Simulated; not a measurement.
# Response to strain in MgSe

The reference is MgSe in the rock salt structure (space group Fm-3m, No. 225; a = 5.4496 Å). Axes: x, y, z lie along the cube axes.

Strains are applied to the cell and any free atomic positions relax; under biaxial strain the out-of-plane vector relaxes too.

Level of theory: plane-wave PAW DFT at the PBEsol level (unnamed code 420 eV), without spin-orbit coupling.

Candidates:
(a) biaxial strain −1.00 %, plane normal [001], relaxed out of plane
(b) biaxial strain +0.50 %, plane normal [001], relaxed out of plane
(c) biaxial strain +2.00 %, plane normal [001], relaxed out of plane
(d) biaxial strain +3.00 %, plane normal [001], relaxed out of plane
(e) biaxial strain −3.00 %, plane normal [001], relaxed out of plane

Problem. Order them by out-of-plane strain, highest first.

Solution. (e) biaxial strain −3.00 %, plane normal [001], relaxed out of plane (+1.69 %), (a) biaxial strain −1.00 %, plane normal [001], relaxed out of plane (+0.55 %), (b) biaxial strain +0.50 %, plane normal [001], relaxed out of plane (-0.26 %), (c) biaxial strain +2.00 %, plane normal [001], relaxed out of plane (-1.03 %), (d) biaxial strain +3.00 %, plane normal [001], relaxed out of plane (-1.52 %)

Stability against distortions was not tested.
